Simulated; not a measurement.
Consider SiS2 (space group I-42d, No. 122; a = 5.555 Å, c = 8.696 Å). Axes: x, y, z lie along a, b, c of the conventional cell.

Level of theory: r2SCAN, without spin-orbit coupling.

Base values:

| Item | Result |
|---|---|
| Band gap | 3.54 eV |
| Pressure | 0.0 kbar |

Now apply this change: strain tensor (xx, yy, zz, yz, xz, xy) = (+2.14, −0.37, −2.02, +1.33, −0.10, +0.53) %, atoms relaxed at fixed cell.

Estimate the effect on the energy relative to the base, band gap, pressure and largest internal atomic displacement.

The energy rises by 4.1 meV/atom; the band gap grows by 0.03 eV (3.54 eV → 3.57 eV); the pressure (mean of the normal stresses, compression positive) goes from zero to 3.0 kbar; the largest internal atomic displacement amounts to 0.044 Å.

No phonon test of stability was made.
